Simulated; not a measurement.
## Thickness series in InAs

The parent structure is InAs in the zinc blende structure (space group F-43m, No. 216; a = 6.187 Å). Axes: x, y, z lie along the cube axes.

Free-standing slabs (2 atom(s) a layer) normal to [110] with 15 Å of vacuum; in-plane cell held at bulk.

All numbers come from plane-wave PAW DFT at the PBE level (unnamed code 420 eV), spin-orbit coupling left out, earlier PAW set.

Notes on the quantities. excess energy per area of both faces: slab less bulk energy over the cell's area: twice a surface energy; uncertain by up to 0.08 J/m²; layer's space group: with vacuum.

```json
[
 {"change": "base", "shortest interatomic distance": "2.679 Å", "excess energy per area of both faces": "–", "layer's space group": "–", "gap character": "–", "thickness between the outermost nuclei": "–"},
 {"change": "1 layer", "shortest interatomic distance": "2.497 Å", "excess energy per area of both faces": "–", "layer's space group": "Pmm2 (No. 25)", "gap character": "–", "thickness between the outermost nuclei": "–"},
 {"change": "2 layers", "shortest interatomic distance": "2.623 Å", "excess energy per area of both faces": "0.72 J/m²", "layer's space group": "Pmn2_1 (No. 31)", "gap character": "indirect, Γ → Γ–Z (83 % along)", "thickness between the outermost nuclei": "2.75 Å"},
 {"change": "3 layers", "shortest interatomic distance": "2.653 Å", "excess energy per area of both faces": "0.96 J/m²", "layer's space group": "Pmm2 (No. 25)", "gap character": "indirect, Γ → X", "thickness between the outermost nuclei": "4.87 Å"},
 {"change": "4 layers", "shortest interatomic distance": "2.646 Å", "excess energy per area of both faces": "0.87 J/m²", "layer's space group": "Pmn2_1 (No. 31)", "gap character": "direct at Γ", "thickness between the outermost nuclei": "7.12 Å"},
 {"change": "5 layers", "shortest interatomic distance": "2.646 Å", "excess energy per area of both faces": "0.90 J/m²", "layer's space group": "Pmm2 (No. 25)", "gap character": "direct at Γ", "thickness between the outermost nuclei": "9.25 Å"},
 {"change": "6 layers", "shortest interatomic distance": "2.648 Å", "excess energy per area of both faces": "0.9 J/m²", "layer's space group": "Pmn2_1 (No. 31)", "gap character": "direct at Γ", "thickness between the outermost nuclei": "11.47 Å"},
 {"change": "7 layers", "shortest interatomic distance": "2.646 Å", "excess energy per area of both faces": "0.9 J/m²", "layer's space group": "Pmm2 (No. 25)", "gap character": "direct at Γ", "thickness between the outermost nuclei": "13.64 Å"}
]
```

Slab and bulk use different k-meshes, which limits the precision of the excess energy. No phonon test of stability was made. The final runs are not spin-polarised. Labels are those of the standard path for the cell's own space group.
